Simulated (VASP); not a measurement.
# ZnS: band gap against strain

ZnS (wurtzite, P6_3mc, 20.162 Å³/atom and stress up to 0.26 GPa in the relaxed cell, c along z) under an equal strain ε along x and y, with z held. PBE in VASP (plane waves, PAW), 480 eV, 12×12×6 Γ-centred mesh, Gaussian smearing 0.05 eV; ions are relaxed, or left where forces stay under 0.02 eV/Å, within the symmetry of each cell. Gaps are the smallest on the run's k-mesh, which can miss an edge that lies off it, without spin-orbit coupling; in all rows the valence edge lies at Γ and the conduction edge at Γ.

Here s stands for strain and Eg for gap.

```csv
strain (%),gap (eV)
0.00,2.090
0.50,2.057
1.00,2.024
1.50,1.989
3.00,?
```

Q: Fit Eg against s with a straight line, and predict the withheld value at s = 3.00.

A: Means: s 0.75000, Eg 2.0400. About the means, the sum of products is -0.084000 and the sum of squares of s is 1.2500; the slope is their ratio. Least squares gives Eg = 2.0904 - 0.06720·s. Residuals (row less fit): -0.0004, 0.0002, 0.0008, -0.0006; standard error 0.0008 (degrees of freedom: 2). Over these rows the gap moves by -6.72 ± 0.07 eV per unit strain. At the withheld row, Eg = 2.0904 - 0.06720 × 3.0 = 1.8888 eV. The calculation gives 1.830 eV, 0.0588 eV below the prediction (22.6 % of the range of Eg with the withheld row counted). The row lies outside the fitted rows, so this is an extrapolation. From the scatter of the fitted rows alone, a prediction at this place has a standard error of 0.0018 eV, so the miss is 32.7 times that.

A polynomial of degree 2 through the 6 other runs of the series gives 1.823 there. The fitted rows are nearly straight, and the gap falls faster beyond them. Such a change of slope is expected where two valence bands of wurtzite, split by the crystal field, cross at Γ under strain: the edge stays at Γ but changes its character, which rows on one side of the crossing can't foretell. ZnS is here the high-temperature form. Rows are the converged runs of the series near zero and its far end, less any whose ions stayed unrelaxed beside relaxed ones; series whose fitted rows scatter by over a few per cent of the range, as at a crossing or softening among them, aren't shown in this form. Most that stay on the fit to the last digits aren't either.
